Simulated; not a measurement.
Start of a relaxation of (GaSb)10/(InSb)4 zinc blende (110) superlattice on InSb (the substrate's cell is 0.3 % off cubic on its mesh, so the two in-plane strains differ):

```
CELL_PARAMETERS angstrom
      4.69647     0.00000     0.00000
      0.00000     6.62475     0.00000
      0.00000     0.00000    30.40663
ATOMIC_POSITIONS crystal
  Ga 0.00000 0.00000 0.00000
  Sb 0.50000 0.25000 0.00000
  Ga 0.50000 0.50000 0.06911
  Sb 0.00000 0.75000 0.06911
  Ga 0.00000 0.00000 0.13822
  Sb 0.50000 0.25000 0.13822
  Ga 0.50000 0.50000 0.20733
  Sb 0.00000 0.75000 0.20733
  Ga 0.00000 0.00000 0.27644
  Sb 0.50000 0.25000 0.27644
  Ga 0.50000 0.50000 0.34554
  Sb 0.00000 0.75000 0.34554
  Ga 0.00000 0.00000 0.41465
  Sb 0.50000 0.25000 0.41465
  Ga 0.50000 0.50000 0.48376
  Sb 0.00000 0.75000 0.48376
  Ga 0.00000 0.00000 0.55287
  Sb 0.50000 0.25000 0.55287
  Ga 0.50000 0.50000 0.62198
  Sb 0.00000 0.75000 0.62198
  In 0.00000 0.00000 0.69515
  Sb 0.50000 0.25000 0.69515
  In 0.50000 0.50000 0.77238
  Sb 0.00000 0.75000 0.77238
  In 0.00000 0.00000 0.84960
  Sb 0.50000 0.25000 0.84960
  In 0.50000 0.50000 0.92683
  Sb 0.00000 0.75000 0.92683
```

Method: PBE (plane waves to 420 eV, PAW). Scalar-relativistic, without spin–orbit coupling. Its k-point mesh 7×5×1, Fermi–Dirac width 0.01 eV.

Held fixed: cell quantities a, b, angles; free forces relaxed under 0.02 eV/Å.

### Question
What does it relax into, and how much energy is released?

### Answer
The energy falls by 0.328 eV, and the end has space group Pmn2_1, which the start had and the run cannot lower.

```
CELL_PARAMETERS angstrom
      4.69647     0.00000     0.00000
      0.00000     6.62475     0.00000
      0.00000     0.00000    30.73595
ATOMIC_POSITIONS crystal
  Ga 0.00000 0.00340 0.99905
  Sb 0.50000 0.23570 0.99945
  Ga 0.50000 0.49980 0.06788
  Sb 0.00000 0.73835 0.06740
  Ga 0.00000 0.99962 0.13692
  Sb 0.50000 0.24015 0.13730
  Ga 0.50000 0.49993 0.20681
  Sb 0.00000 0.73994 0.20652
  Ga 0.00000 0.00004 0.27609
  Sb 0.50000 0.24034 0.27636
  Ga 0.50000 0.50004 0.34589
  Sb 0.00000 0.74034 0.34562
  Ga 0.00000 0.99993 0.41517
  Sb 0.50000 0.23994 0.41546
  Ga 0.50000 0.49962 0.48506
  Sb 0.00000 0.74015 0.48468
  Ga 0.00000 0.99980 0.55410
  Sb 0.50000 0.23835 0.55459
  Ga 0.50000 0.50340 0.62293
  Sb 0.00000 0.73570 0.62253
  In 0.00000 0.00971 0.69589
  Sb 0.50000 0.26529 0.69501
  In 0.50000 0.51338 0.77207
  Sb 0.00000 0.76435 0.77326
  In 0.00000 0.01338 0.84991
  Sb 0.50000 0.26435 0.84872
  In 0.50000 0.50971 0.92609
  Sb 0.00000 0.76529 0.92697
```
